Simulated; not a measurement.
Consider the following.

Host crystal: monolayer 1H MoS2, with a band gap (PBE, scalar-relativistic without spin-orbit coupling).

End structure of NH3 on monolayer 1H MoS2, one in a 3x3 cell, started at the site 'top S':

```
CELL_PARAMETERS angstrom
      9.55396     0.00000     0.00000
     -4.77698     8.27397     0.00000
      0.00000     0.00000    22.50000
ATOMIC_POSITIONS crystal
  Mo 0.11116 0.22209 0.49995
  Mo 0.11111 0.55538 0.49996
  Mo 0.11103 0.88874 0.49973
  Mo 0.44429 0.22212 0.49994
  Mo 0.44444 0.55556 0.50000
  Mo 0.44441 0.88881 0.49999
  Mo 0.77773 0.22210 0.50004
  Mo 0.77761 0.55539 0.49997
  Mo 0.77775 0.88883 0.49999
  S  0.22201 0.11056 0.56889
  S  0.22221 0.44425 0.56925
  S  0.22203 0.77775 0.56913
  S  0.55531 0.11104 0.56925
  S  0.55536 0.44424 0.56925
  S  0.55555 0.77774 0.56922
  S  0.88905 0.11102 0.56925
  S  0.88888 0.44444 0.56921
  S  0.88907 0.77779 0.56913
  S  0.22222 0.11111 0.43058
  S  0.22226 0.44432 0.43075
  S  0.22232 0.77757 0.43068
  S  0.55556 0.11105 0.43079
  S  0.55543 0.44436 0.43076
  S  0.55558 0.77779 0.43077
  S  0.88883 0.11104 0.43079
  S  0.88875 0.44421 0.43078
  S  0.88857 0.77756 0.43069
  N  0.25297 0.17099 0.71901
  H  0.33651 0.13778 0.72932
  H  0.22202 0.20289 0.75814
  H  0.15251 0.06842 0.70469
```

Set-up: 31 atoms; mesh 2x2x1; 0.01 eV smearing; dipole correction on; 1 atoms held, the rest relaxed; no symmetry held; no spin, no spin-orbit, no U. At the end no host atom lies within bonding distance. In D3-corrected PBE this state lies 0.05 eV over the lowest of the starts that converged ('bridge S-S (span 3.2 Å)').

A negative adsorption energy means that the adsorbate is more stable on the surface than in its reference.

### Question
Give the adsorption energy against NH3(g) at the level PBE with D3(BJ) dispersion.

### Answer
-0.12 eV

### Question
What change of the step from the bottom to the top vacuum level, against the clean slab does PBE with D3(BJ) dispersion give?

### Answer
-0.50 eV
